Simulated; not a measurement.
Consider this model of amorphous C$_{60}$H$_{16}$. The frame is taken from the quench, at a set temperature of 300 K (mean kinetic temperature of the stretch 445 K), run with the CHGNet potential and a short-range wall. The volume is set by the preparation, not predicted. It is a model cell: composition and starting density were chosen by hand, and all elements were melted together. Levels lie close to the Fermi energy in this frame, and no moments were tried. The stretch lasted under a few ps.

```yaml
crystal:
  lattice:
    - [8.20118, 0.00000, 0.00000]
    - [0.00000, 8.20118, 0.00000]
    - [0.00000, 0.00000, 8.20118]
  atoms:
    - { symbol: C, position: [0.69328, 0.00876, 0.61534] }
    - { symbol: C, position: [0.19272, 0.89992, 0.19183] }
    - { symbol: C, position: [0.00546, 0.96718, 0.51989] }
    - { symbol: C, position: [0.14884, 0.54656, 0.89970] }
    - { symbol: C, position: [0.73897, 0.65282, 0.65886] }
    - { symbol: C, position: [0.14508, 0.28946, 0.50549] }
    - { symbol: C, position: [0.27249, 0.22548, 0.60841] }
    - { symbol: C, position: [0.92385, 0.45195, 0.55965] }
    - { symbol: C, position: [0.86947, 0.95166, 0.64830] }
    - { symbol: C, position: [0.86000, 0.21121, 0.07133] }
    - { symbol: C, position: [0.88688, 0.01025, 0.25554] }
    - { symbol: C, position: [0.43771, 0.63334, 0.56641] }
    - { symbol: C, position: [0.69085, 0.61365, 0.82951] }
    - { symbol: C, position: [0.40310, 0.23912, 0.85774] }
    - { symbol: C, position: [0.25227, 0.48930, 0.77795] }
    - { symbol: C, position: [0.95360, 0.21865, 0.78159] }
    - { symbol: C, position: [0.69984, 0.98947, 0.95548] }
    - { symbol: C, position: [0.23649, 0.31951, 0.08942] }
    - { symbol: C, position: [0.44434, 0.08513, 0.77857] }
    - { symbol: C, position: [0.60756, 0.90858, 0.07000] }
    - { symbol: C, position: [0.92738, 0.76873, 0.92735] }
    - { symbol: C, position: [0.10776, 0.40453, 0.00121] }
    - { symbol: C, position: [0.71088, 0.63560, 0.10134] }
    - { symbol: C, position: [0.36381, 0.90387, 0.19295] }
    - { symbol: C, position: [0.59225, 0.75672, 0.13198] }
    - { symbol: C, position: [0.58270, 0.34152, 0.35937] }
    - { symbol: C, position: [0.99368, 0.31274, 0.62395] }
    - { symbol: C, position: [0.12696, 0.03938, 0.10880] }
    - { symbol: C, position: [0.18711, 0.47079, 0.46966] }
    - { symbol: C, position: [0.47898, 0.00762, 0.11579] }
    - { symbol: C, position: [0.51841, 0.18301, 0.11459] }
    - { symbol: C, position: [0.80014, 0.65409, 0.95741] }
    - { symbol: C, position: [0.29741, 0.32124, 0.74955] }
    - { symbol: C, position: [0.59897, 0.98447, 0.78143] }
    - { symbol: C, position: [0.64700, 0.42878, 0.47206] }
    - { symbol: C, position: [0.44443, 0.75767, 0.22733] }
    - { symbol: C, position: [0.07803, 0.71306, 0.88927] }
    - { symbol: C, position: [0.61955, 0.88860, 0.49804] }
    - { symbol: C, position: [0.03738, 0.52873, 0.44428] }
    - { symbol: C, position: [0.39549, 0.28175, 0.01999] }
    - { symbol: C, position: [0.52627, 0.57970, 0.85472] }
    - { symbol: C, position: [0.97202, 0.79132, 0.49470] }
    - { symbol: C, position: [0.01410, 0.68577, 0.34498] }
    - { symbol: C, position: [0.32343, 0.57040, 0.44982] }
    - { symbol: C, position: [0.31929, 0.64923, 0.28145] }
    - { symbol: C, position: [0.36801, 0.08570, 0.63047] }
    - { symbol: C, position: [0.93910, 0.04740, 0.79239] }
    - { symbol: C, position: [0.40397, 0.57563, 0.72588] }
    - { symbol: C, position: [0.17677, 0.19215, 0.19714] }
    - { symbol: C, position: [0.68954, 0.17800, 0.01245] }
    - { symbol: C, position: [0.87243, 0.76845, 0.62271] }
    - { symbol: C, position: [0.87949, 0.95125, 0.94374] }
    - { symbol: C, position: [0.94900, 0.04601, 0.09664] }
    - { symbol: C, position: [0.52575, 0.20883, 0.29748] }
    - { symbol: C, position: [0.94647, 0.31229, 0.93843] }
    - { symbol: C, position: [0.09839, 0.19999, 0.34689] }
    - { symbol: C, position: [0.75657, 0.49680, 0.56484] }
    - { symbol: C, position: [0.58468, 0.72789, 0.55105] }
    - { symbol: C, position: [0.16003, 0.74927, 0.25982] }
    - { symbol: C, position: [0.98305, 0.06763, 0.37733] }
    - { symbol: H, position: [0.10954, 0.99351, 0.60127] }
    - { symbol: H, position: [0.18700, 0.03515, 0.98548] }
    - { symbol: H, position: [0.66031, 0.25704, 0.91116] }
    - { symbol: H, position: [0.15647, 0.80960, 0.83732] }
    - { symbol: H, position: [0.86811, 0.27829, 0.18691] }
    - { symbol: H, position: [0.49014, 0.09738, 0.37206] }
    - { symbol: H, position: [0.62108, 0.92260, 0.36811] }
    - { symbol: H, position: [0.68298, 0.13788, 0.60277] }
    - { symbol: H, position: [0.92163, 0.66043, 0.25697] }
    - { symbol: H, position: [0.82095, 0.89756, 0.26811] }
    - { symbol: H, position: [0.39681, 0.98451, 0.54615] }
    - { symbol: H, position: [0.55794, 0.84944, 0.78872] }
    - { symbol: H, position: [0.71912, 0.51970, 0.16679] }
    - { symbol: H, position: [0.48520, 0.56595, 0.98277] }
    - { symbol: H, position: [0.87044, 0.42930, 0.91187] }
    - { symbol: H, position: [0.32231, 0.54366, 0.18385] }
```

Method: PBE-D3(BJ), scalar-relativistic without spin-orbit coupling (plane waves to 420 eV, PAW). Sampling: one k-point at (1/4, 1/4, 1/4); Fermi-Dirac width 0.05 eV; no spin polarisation. One k-point is coarse where levels lie close to the Fermi energy, as here: forces can move by some tenths of an eV/Å on a denser mesh.

Question: What static pressure (without the ions' kinetic part) does the frame have on this sampling and cutoff?

Answer: 9.27 GPa

Question: What forces act on the atoms?

Answer: 
```json
[
 {"atom": "C1", "Fx": "0.81", "Fy": "-2.10", "Fz": "1.80"},
 {"atom": "C2", "Fx": "1.48", "Fy": "-2.48", "Fz": "1.54"},
 {"atom": "C3", "Fx": "-0.61", "Fy": "-0.14", "Fz": "0.60"},
 {"atom": "C4", "Fx": "-0.17", "Fy": "-0.23", "Fz": "-1.50"},
 {"atom": "C5", "Fx": "-2.41", "Fy": "0.52", "Fz": "-0.87"},
 {"atom": "C6", "Fx": "0.75", "Fy": "-0.05", "Fz": "0.70"},
 {"atom": "C7", "Fx": "0.70", "Fy": "1.07", "Fz": "1.51"},
 {"atom": "C8", "Fx": "0.43", "Fy": "-1.66", "Fz": "-1.37"},
 {"atom": "C9", "Fx": "0.57", "Fy": "1.88", "Fz": "1.25"},
 {"atom": "C10", "Fx": "0.92", "Fy": "1.85", "Fz": "-0.57"},
 {"atom": "C11", "Fx": "0.67", "Fy": "-1.75", "Fz": "1.37"},
 {"atom": "C12", "Fx": "-0.78", "Fy": "-2.49", "Fz": "-1.20"},
 {"atom": "C13", "Fx": "1.65", "Fy": "1.52", "Fz": "-0.27"},
 {"atom": "C14", "Fx": "-1.01", "Fy": "0.38", "Fz": "-0.99"},
 {"atom": "C15", "Fx": "0.76", "Fy": "1.30", "Fz": "0.34"},
 {"atom": "C16", "Fx": "1.31", "Fy": "-1.49", "Fz": "-1.49"},
 {"atom": "C17", "Fx": "0.89", "Fy": "3.39", "Fz": "-3.91"},
 {"atom": "C18", "Fx": "-1.09", "Fy": "1.54", "Fz": "-1.52"},
 {"atom": "C19", "Fx": "2.53", "Fy": "0.09", "Fz": "0.02"},
 {"atom": "C20", "Fx": "-2.33", "Fy": "2.38", "Fz": "0.14"},
 {"atom": "C21", "Fx": "0.95", "Fy": "0.40", "Fz": "0.83"},
 {"atom": "C22", "Fx": "-0.32", "Fy": "-1.76", "Fz": "0.14"},
 {"atom": "C23", "Fx": "-1.59", "Fy": "1.08", "Fz": "3.22"},
 {"atom": "C24", "Fx": "1.70", "Fy": "0.44", "Fz": "-0.46"},
 {"atom": "C25", "Fx": "1.44", "Fy": "-4.64", "Fz": "2.13"},
 {"atom": "C26", "Fx": "1.53", "Fy": "2.32", "Fz": "1.81"},
 {"atom": "C27", "Fx": "-0.72", "Fy": "-0.50", "Fz": "0.30"},
 {"atom": "C28", "Fx": "0.27", "Fy": "0.99", "Fz": "-2.13"},
 {"atom": "C29", "Fx": "-0.07", "Fy": "-1.96", "Fz": "0.38"},
 {"atom": "C30", "Fx": "0.38", "Fy": "-1.07", "Fz": "-0.67"},
 {"atom": "C31", "Fx": "0.40", "Fy": "-0.38", "Fz": "1.07"},
 {"atom": "C32", "Fx": "-2.02", "Fy": "-0.63", "Fz": "-2.29"},
 {"atom": "C33", "Fx": "-0.10", "Fy": "-0.88", "Fz": "-0.71"},
 {"atom": "C34", "Fx": "-0.28", "Fy": "-2.59", "Fz": "2.04"},
 {"atom": "C35", "Fx": "-1.73", "Fy": "-1.43", "Fz": "-1.47"},
 {"atom": "C36", "Fx": "-0.36", "Fy": "0.66", "Fz": "0.17"},
 {"atom": "C37", "Fx": "1.21", "Fy": "0.26", "Fz": "0.23"},
 {"atom": "C38", "Fx": "-0.40", "Fy": "-0.74", "Fz": "-1.02"},
 {"atom": "C39", "Fx": "-1.08", "Fy": "2.12", "Fz": "-1.52"},
 {"atom": "C40", "Fx": "0.52", "Fy": "-0.87", "Fz": "0.94"},
 {"atom": "C41", "Fx": "-2.64", "Fy": "-0.30", "Fz": "-1.11"},
 {"atom": "C42", "Fx": "-0.04", "Fy": "-0.76", "Fz": "-1.84"},
 {"atom": "C43", "Fx": "0.42", "Fy": "-0.41", "Fz": "2.66"},
 {"atom": "C44", "Fx": "1.90", "Fy": "2.27", "Fz": "-1.93"},
 {"atom": "C45", "Fx": "-0.77", "Fy": "-1.83", "Fz": "-0.68"},
 {"atom": "C46", "Fx": "-0.55", "Fy": "-1.95", "Fz": "-0.80"},
 {"atom": "C47", "Fx": "-2.28", "Fy": "0.27", "Fz": "0.22"},
 {"atom": "C48", "Fx": "1.98", "Fy": "0.55", "Fz": "2.66"},
 {"atom": "C49", "Fx": "-1.09", "Fy": "0.72", "Fz": "1.77"},
 {"atom": "C50", "Fx": "-0.67", "Fy": "-1.31", "Fz": "0.32"},
 {"atom": "C51", "Fx": "-0.18", "Fy": "0.33", "Fz": "0.69"},
 {"atom": "C52", "Fx": "1.92", "Fy": "0.93", "Fz": "0.20"},
 {"atom": "C53", "Fx": "-2.38", "Fy": "0.32", "Fz": "-2.25"},
 {"atom": "C54", "Fx": "-1.26", "Fy": "-1.99", "Fz": "-1.49"},
 {"atom": "C55", "Fx": "-0.19", "Fy": "2.64", "Fz": "1.58"},
 {"atom": "C56", "Fx": "0.99", "Fy": "-0.46", "Fz": "0.64"},
 {"atom": "C57", "Fx": "1.29", "Fy": "2.09", "Fz": "1.87"},
 {"atom": "C58", "Fx": "1.49", "Fy": "1.94", "Fz": "0.24"},
 {"atom": "C59", "Fx": "-0.08", "Fy": "-0.97", "Fz": "0.69"},
 {"atom": "C60", "Fx": "0.32", "Fy": "0.05", "Fz": "0.03"},
 {"atom": "H61", "Fx": "0.33", "Fy": "-0.06", "Fz": "-1.00"},
 {"atom": "H62", "Fx": "-0.40", "Fy": "0.29", "Fz": "0.43"},
 {"atom": "H63", "Fx": "0.29", "Fy": "0.20", "Fz": "-0.46"},
 {"atom": "H64", "Fx": "0.35", "Fy": "-0.49", "Fz": "0.10"},
 {"atom": "H65", "Fx": "-0.24", "Fy": "0.20", "Fz": "-0.22"},
 {"atom": "H66", "Fx": "0.28", "Fy": "1.18", "Fz": "-0.52"},
 {"atom": "H67", "Fx": "-0.83", "Fy": "0.04", "Fz": "0.73"},
 {"atom": "H68", "Fx": "0.21", "Fy": "0.76", "Fz": "-1.33"},
 {"atom": "H69", "Fx": "-1.45", "Fy": "0.19", "Fz": "-0.43"},
 {"atom": "H70", "Fx": "-0.38", "Fy": "0.01", "Fz": "0.44"},
 {"atom": "H71", "Fx": "-0.77", "Fy": "0.43", "Fz": "0.07"},
 {"atom": "H72", "Fx": "0.29", "Fy": "1.70", "Fz": "-0.41"},
 {"atom": "H73", "Fx": "-0.47", "Fy": "0.01", "Fz": "0.22"},
 {"atom": "H74", "Fx": "-0.09", "Fy": "-0.33", "Fz": "-1.14"},
 {"atom": "H75", "Fx": "0.48", "Fy": "-1.53", "Fz": "0.21"},
 {"atom": "H76", "Fx": "-0.57", "Fy": "0.92", "Fz": "1.24"}
]
```
(forces in eV/Å)
